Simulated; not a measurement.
## O on the 1x1 (101) surface of anatase TiO2 (cut with top plane O), one in a 2x1 cell, started at the site 'top O'

Host crystal: anatase TiO2, with a band gap (PBE, scalar-relativistic without spin-orbit coupling).

The numbers are results of r2SCAN, at the PBE geometry and the start's symmetry (plane waves to 500 eV, PAW), not measurements.

Slab: 37 atoms, 9.4 Å thick at the start under the adsorbate (thin: gaps and levels are the slab's own); k 3x4x1, smearing 0.01 eV, dipole-corrected; single point; no symmetry held, on the structure that PBE left; spin-polarised, no spin-orbit, no U, no dispersion correction. The starting moment vanished. The program's check for a lower electronic state was not made. It is one chosen start, not shown to be the lowest state of the adsorbate.

```yaml
energy of the end state, in which the adsorbate paired with a surface O atom, against ½ O2(g) at the same level: 0.91 eV
gap_of_the_slab_on_its_k_mesh: 1.99 eV
highest_filled_level_below_the_top_vacuum_level: 7.44 eV
change_of_the_step_from_the_bottom_to_the_top_vacuum_level_against_the_clean_slab: 0.57 eV
height of the binding atom over the mean of the host atoms within 0.3 Å of the top one: 51.2 pm
magnetic_moment_of_the_cell: 0.00 μB
note: in the relaxation the adsorbate left its starting site by 0.7 Å
```

A negative adsorption energy means that the adsorbate is more stable on the surface than in its reference.
